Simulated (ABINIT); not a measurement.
**Input and output of a self-consistent single point for NbAl3 (I4/mmm, 4 atoms in the cell) (ABINIT)**

Level of theory: PBEsol, norm-conserving pseudopotentials (PseudoDojo nc-sr-04 PBEsol standard) (plane waves; ABINIT).

Input:

```
# NbAl3, PseudoDojo nc-sr-04 PBEsol standard
pp_dirpath "./"
pseudos "Al.upf, Nb.upf"
acell 9.7810092045 9.7810092045 9.7810092045
rprim
        -0.3775905339    0.3775905339    0.8454884845
         0.3775905339   -0.3775905339    0.8454884845
         0.3775905339    0.3775905339   -0.8454884845
natom 4
ntypat 2
znucl 13 41
typat 1 1 1 2
xcart
         0.0000000000   -0.0000000000    8.2697306495
         0.0000000000    3.6932164873    4.1348653247
         3.6932164873    0.0000000000    4.1348653247
         0.0000000000    0.0000000000    0.0000000000
ecut 82 Ry
ixc -116133
occopt 3
tsmear 0.00499791
nband 16
kptopt 1
ngkpt 12 12 12
nshiftk 1
shiftk 0 0 0
nstep 60
toldfe 1.0e-09
prtwf 0
prtden 0
prtvol 1
enunit 2
```

Output, abridged:

```
 Symmetries : space group I4/m m m (#139); Bravais tI (body-center tetrag.)

 -outvars: echo values of preprocessed input variables --------
            acell      9.7810092045E+00  9.7810092045E+00  9.7810092045E+00 Bohr
             ecut      4.10000000E+01 Hartree
           enunit           2
              ixc     -116133
         kptrlatt       12    0    0      0   12    0      0    0   12
          kptrlen      8.86371957E+01
            natom           4
            nband          16
            ngfft          60      60      60
             nkpt         163
            nstep          60
             nsym          16
           ntypat           2
           occopt           3
            rprim     -3.7759053390E-01  3.7759053390E-01  8.4548848450E-01
                       3.7759053390E-01 -3.7759053390E-01  8.4548848450E-01
                       3.7759053390E-01  3.7759053390E-01 -8.4548848450E-01
          spgroup         139
           toldfe      1.00000000E-09 Hartree
           tsmear      4.99791000E-03 Hartree
            typat      1  1  1  2
             xred      5.0000000000E-01  5.0000000000E-01  0.0000000000E+00
                       7.5000000000E-01  2.5000000000E-01  5.0000000000E-01
                       2.5000000000E-01  7.5000000000E-01  5.0000000000E-01
                       0.0000000000E+00  0.0000000000E+00  0.0000000000E+00
            znucl       13.00000   41.00000

== DATASET  1 ==================================================================

 Real(R)+Recip(G) space primitive vectors, cartesian coordinates (Bohr,Bohr^-1):
 R(1)= -3.6932165  3.6932165  8.2697306  G(1)=  0.0000000  0.1353833  0.0604615
 R(2)=  3.6932165 -3.6932165  8.2697306  G(2)=  0.1353833  0.0000000  0.0604615
 R(3)=  3.6932165  3.6932165 -8.2697306  G(3)=  0.1353833  0.1353833  0.0000000
 Unit cell volume ucvol=  4.5119148E+02 bohr^3
 Angles (23,13,12)=  1.35630971E+02  1.35630971E+02  6.45513784E+01 degrees

 getcut: wavevector=  0.0000  0.0000  0.0000  ngfft=  60  60  60
         ecut(hartree)=     41.000   => boxcut(ratio)=   2.12924

12 -116133 2 -1 1876                          pspcod,pspxc,lmax,lloc,mmax
     nproj     2     2     2

12 -116133 2 -1 1660                          pspcod,pspxc,lmax,lloc,mmax
     nproj     2     2     2

   3.89901959E+02                                ecore*ucvol(ha*bohr**3)

 newkpt: prtvol=0 or 1, do not print more k-points.
_setup2: Arith. and geom. avg. npw (full set) are    5657.525    5657.515

--- !BeginCycle
solver: {iscf: 7, nstep: 60, nline: 4, wfoptalg: 0, }
tolerances: {toldfe: 1.00E-09, }
...

     iter   Etot(hartree)      deltaE(h)  residm     vres2
 ETOT  1  -69.115693285731    -6.912E+01 8.828E-02 1.586E+03
 ETOT  2  -68.942195073588     1.735E-01 5.112E-02 5.193E+03
 ETOT  3  -69.270601949373    -3.284E-01 1.277E-02 1.336E+01
 ETOT  4  -69.271577365227    -9.754E-04 4.850E-03 1.603E+00
 ETOT  5  -69.271667563570    -9.020E-05 1.359E-03 1.195E-01
 ETOT  6  -69.271675253277    -7.690E-06 3.161E-03 1.682E-04
 ETOT  7  -69.271675269129    -1.585E-08 1.369E-03 9.745E-07
 ETOT  8  -69.271675269259    -1.295E-10 1.538E-03 1.202E-07
 ETOT  9  -69.271675269268    -9.209E-12 7.588E-04 3.217E-09

 At SCF step    9, etot is converged :
  for the second time, diff in etot=  9.209E-12 < toldfe=  1.000E-09

 Cartesian components of stress tensor (hartree/bohr^3)
  sigma(1 1)=  2.67644659E-04  sigma(3 2)=  0.00000000E+00
  sigma(2 2)=  2.67644659E-04  sigma(3 1)=  0.00000000E+00
  sigma(3 3)=  2.45507242E-04  sigma(2 1)=  0.00000000E+00

 ----iterations are completed or convergence reached----

 reduced coordinates (array xred) for    4 atoms
       0.500000000000      0.500000000000      0.000000000000
       0.750000000000      0.250000000000      0.500000000000
       0.250000000000      0.750000000000      0.500000000000
       0.000000000000      0.000000000000      0.000000000000
 cartesian forces (eV/Angstrom) at end:
    1      0.00000000000000    -0.00000000000000     0.00000000000000
    2      0.00000000000000    -0.00000000000000    -0.00000000000000
    3     -0.00000000000000     0.00000000000000     0.00000000000000
    4      0.00000000000000    -0.00000000000000     0.00000000000000
 frms,max,avg= 5.5723796E-30 1.0983612E-29   0.000E+00  0.000E+00  0.000E+00 e/A
 length scales=  9.781009204500  9.781009204500  9.781009204500 bohr
              =  5.175887148030  5.175887148030  5.175887148030 angstroms
 Fermi (or HOMO) energy (hartree) =   0.35235   Average Vxc (hartree)=  -0.39649
 Eigenvalues (hartree) for nkpt= 163  k points:
 kpt#   1, nband= 16, wtk=  0.00058, kpt=  0.0000  0.0000  0.0000 (reduced coord)
  -1.65606   -0.78066   -0.78066   -0.77515   -0.02119    0.21414    0.25002    0.25775
   0.27726    0.27726    0.35235    0.40609    0.40609    0.40824    0.43191    0.50485
      occupation numbers for kpt#   1
   2.00000    2.00000    2.00000    2.00000    2.00000    2.00000    2.00000    2.00000
   2.00000    2.00000    1.00046    0.00004    0.00004    0.00003    0.00000    0.00000
 prteigrs : prtvol=0 or 1, do not print more k-points.

 Fermi (or HOMO) energy (eV) =   9.58797   Average Vxc (eV)= -10.78915
 Eigenvalues (   eV  ) for nkpt= 163  k points:
 kpt#   1, nband= 16, wtk=  0.00058, kpt=  0.0000  0.0000  0.0000 (reduced coord)
 -45.06365  -21.24293  -21.24293  -21.09300   -0.57658    5.82699    6.80348    7.01363
   7.54462    7.54462    9.58785   11.05027   11.05027   11.10880   11.75281   13.73779
 prteigrs : prtvol=0 or 1, do not print more k-points.

--- !EnergyTerms
comment             : Components of total free energy in Hartree
kinetic             :  2.07065932884094E+01
hartree             :  1.48847968283127E+01
xc                  : -1.62474876937951E+01
Ewald energy        : -4.71942631563116E+01
psp_core            :  8.64160737260710E-01
local_psp           : -5.12597954755885E+01
non_local_psp       :  8.97593140062546E+00
internal            : -6.92700640710869E+01
'-kT*entropy'       : -1.61119818090685E-03
total_energy        : -6.92716752692678E+01
total_energy_eV     : -1.88497814637732E+03
band_energy         : -4.95269512612373E+00
...

-Cartesian components of stress tensor (GPa)         [Pressure= -7.6573E+00 GPa]
- sigma(1 1)=  7.87437642E+00  sigma(3 2)=  0.00000000E+00
- sigma(2 2)=  7.87437642E+00  sigma(3 1)=  0.00000000E+00
- sigma(3 3)=  7.22307121E+00  sigma(2 1)=  0.00000000E+00

 Calculation completed.
```

The run converged in 9 iterations.

The starting cell comes from a database of computed structures (which also holds hypothetical and non-ambient phases and stackings), without a prior relaxation at this level. Its lattice was rescaled by a random factor within 2.5 % of one. Spin polarisation is off. With a pressure of about -8 GPa the cell is away from its equilibrium volume at this level.

Cost on one core of a shared machine: roughly 20 min.
